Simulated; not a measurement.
InP: strain along the normal

InP (zinc blende, F-43m, 26.457 Å³/atom at rest) under an equal strain ε in the (001) plane with the normal axis free, as in a coherent film. PBE in a plane-wave DFT program (PAW, default set), 420 eV, 10×10×10 Γ-centred mesh, Fermi-Dirac smearing 0.05 eV; ions are relaxed within the symmetry of each cell.

Here s stands for strain and y for normal strain.

| strain (%) | normal strain (%) |
|---|---|
| -3.00 | ? |
| -1.50 | 1.56 |
| -1.00 | 1.04 |
| -0.50 | 0.53 |
| 0.00 | 0.00 |
| 0.50 | -0.53 |
| 1.00 | -1.06 |
| 1.50 | -1.59 |

Fit y of the 7 rows that show it with a straight line. Means: s 0, y -0.007. About the means, the sum of products is -7.3550 and the sum of squares of s is 7.0000; the slope is their ratio. Least squares gives y = -0.007 - 1.0507·s. Residuals (row less fit): -0.009, -0.004, 0.012, 0.007, 0.002, -0.002, -0.007; standard error 0.008 (degrees of freedom: 5). The slope, -1.05 ± 0.00, is the elastic response of the normal axis, −2C12/C11 for this plane.

Q: Predict the withheld y at s = -3.00 from the fit, and compare with the calculation.

A: y = -0.007 - 1.0507 × (-3.0) = 3.145%. The calculation gives 3.10%, 0.045% below the prediction (1.0 % of the range of y in the table). The row lies outside the fitted rows, so this is an extrapolation. From the scatter of the fitted rows alone, a prediction at this place has a standard error of 0.013%, so the miss is 3.5 times that.

One order more, fitted to all 13 runs of the series, follows each within 0.01, so the miss is the next term of a smooth law. Rows are the converged runs of the series near zero and its far end; series whose fitted rows scatter by over a few per cent of the range, as at a crossing or softening among them, aren't shown in this form. Most that stay on the fit to the last digits aren't either.
